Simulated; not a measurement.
Consider this model of liquid or glassy (it is in mid-quench) In₂₀O₃₀. The frame is taken from the quench, at a set temperature of 1740 K (mean kinetic temperature of the ramp that ends there 1906 K), run with the CHGNet potential and a short-range wall. O atoms were pushed apart under 1.9 Å during the dynamics, to hinder bonds among them. The volume is set by the preparation, not predicted. It is a model cell: composition and starting density were chosen by hand, and all elements were melted together. Levels lie close to the Fermi energy in this frame, and no moments were tried. The stretch lasted under a few ps.

```
CELL_PARAMETERS angstrom
      9.14345     0.00000     0.00000
      0.00000     9.14345     0.00000
      0.00000     0.00000     9.14345
ATOMIC_POSITIONS crystal
  In 0.03319 0.85531 0.10794
  In 0.93252 0.39671 0.25772
  In 0.07395 0.46571 0.57993
  In 0.34114 0.85552 0.52391
  In 0.47783 0.51918 0.50455
  In 0.28868 0.63766 0.83066
  In 0.39279 0.94213 0.99110
  In 0.88695 0.54905 0.91653
  In 0.75189 0.10913 0.98994
  In 0.04644 0.88184 0.75105
  In 0.01219 0.09807 0.46308
  In 0.67368 0.82507 0.73624
  In 0.29448 0.14951 0.28169
  In 0.38681 0.21610 0.69501
  In 0.85023 0.73728 0.38235
  In 0.11193 0.26301 0.92122
  In 0.77607 0.23583 0.63900
  In 0.26378 0.61398 0.17572
  In 0.53360 0.37410 0.07884
  In 0.65628 0.03933 0.37308
  O  0.16433 0.70806 0.64448
  O  0.73319 0.86871 0.23674
  O  0.66933 0.66849 0.53808
  O  0.81221 0.24014 0.41383
  O  0.61424 0.96772 0.90465
  O  0.34253 0.18011 0.89933
  O  0.19402 0.01516 0.63267
  O  0.55876 0.29815 0.58571
  O  0.61606 0.30723 0.86262
  O  0.39525 0.35002 0.26373
  O  0.88228 0.76948 0.86321
  O  0.73916 0.00741 0.59024
  O  0.60293 0.17356 0.20073
  O  0.33213 0.64999 0.41015
  O  0.00063 0.56826 0.39736
  O  0.40410 0.52395 0.99191
  O  0.12261 0.27368 0.44528
  O  0.77554 0.45976 0.10911
  O  0.94409 0.11981 0.10541
  O  0.87486 0.46508 0.66778
  O  0.11028 0.46664 0.84232
  O  0.45750 0.06287 0.47400
  O  0.19855 0.85704 0.92439
  O  0.12763 0.33736 0.15264
  O  0.07064 0.63736 0.09357
  O  0.44027 0.78411 0.76987
  O  0.33422 0.42435 0.64548
  O  0.29655 0.95422 0.19022
  O  0.91386 0.12219 0.80768
  O  0.05887 0.90464 0.33652
```

Calculation: PBE, scalar-relativistic without spin-orbit coupling (plane waves to 420 eV, PAW). Sampling: the zone centre alone; Fermi-Dirac width 0.1 eV; no spin polarisation. One k-point is coarse where levels lie close to the Fermi energy, as here: forces can move by some tenths of an eV/Å on a denser mesh.

Question: What static pressure (without the ions' kinetic part) does the frame have on this sampling and cutoff?

Answer: -0.21 GPa

Question: Which atoms bear the largest forces, and how large is the r.m.s. force component?

Answer: In18 (4.14 eV/Å along [0.63, -0.56, 0.53]), In11 (3.47 eV/Å along [-0.40, -0.91, -0.04]), O47 (3.38 eV/Å along [-0.79, 0.60, 0.15]), In7 (3.36 eV/Å along [0.66, 0.51, -0.56]), In3 (3.25 eV/Å along [0.91, 0.18, 0.38]), O26 (3.24 eV/Å along [-0.55, -0.33, 0.77]), In1 (3.20 eV/Å along [-0.12, 0.98, 0.12]), In17 (3.08 eV/Å along [-0.31, 0.61, 0.73]). The r.m.s. component is 1.27 eV/Å.
